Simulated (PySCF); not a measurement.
PySCF 2.14.0, BP86/def2-svp, df: aniline (Nc1ccccc1), 14 atoms. The geometry is a generated start, not checked to be a minimum at this level.

```yaml
task: energy
method: bp86
basis: def2-svp
two_electron_scheme: density fitting
mol.max_memory: 3000 MB
mf.max_cycle: 100
mf.init_guess: minao (default)
mf.conv_tol: 1e-09 (default)
mf.grids.level: 3 (default)
basis_functions: 133
grid_points: 167272
```

```xyz
14

N      2.2490    -0.3557     0.3047
C      0.8976    -0.1357     0.1102
C      0.2990     1.0453     0.5473
C     -1.0644     1.2289     0.4173
C     -1.8556     0.2439    -0.1491
C     -1.2680    -0.9329    -0.5852
C      0.0938    -1.1234    -0.4599
H      2.6754    -1.0474    -0.2930
H      2.8137     0.4687     0.4392
H      0.9141     1.8164     0.9906
H     -1.5090     2.1523     0.7599
H     -2.9200     0.3908    -0.2510
H     -1.8751    -1.7085    -1.0295
H      0.5495    -2.0427    -0.8014
```

With the defaults (mf.DIIS = CDIIS, mf.diis = true, mf.level_shift = 0, mf.diis_space = 8, newton = off, mf.diis_damp = 0) it converges in 12 Fock builds. One run each on 2 threads, 1 BLAS thread, with these changes:
- mf.level_shift = 1 Hartree
- newton = Hessian by the SCF's own integrals
- mf.diis_space = 3
- mf.DIIS = EDIIS
- mf.diis_damp = 0.3
- mf.DIIS = ADIIS
- mf.diis_space = 12
- mf.level_shift = 0.3 Hartree
- mf.diis = false

Which runs fail or end elsewhere than the default run?

No convergence: mf.DIIS = EDIIS; mf.diis = false (the run ends without SCF convergence in 100 cycles). The rest reach the solution of the defaults.

| setting | Fock builds | end |
|---|---|---|
| the defaults | 12 | same solution |
| mf.diis_space = 12 | 12 | same solution |
| mf.diis_damp = 0.3 | 12 | same solution |
| mf.level_shift = 0.3 Hartree | 13 | same solution |
| mf.diis_space = 3 | 18 | same solution |
| mf.DIIS = ADIIS | 24 | same solution |
| newton = Hessian by the SCF's own integrals | 27 | same solution |
| mf.level_shift = 1 Hartree | 41 | same solution |
| mf.DIIS = EDIIS | 101 | no convergence |
| mf.diis = false | 101 | no convergence |

Under newton the count holds the products with the orbital Hessian.
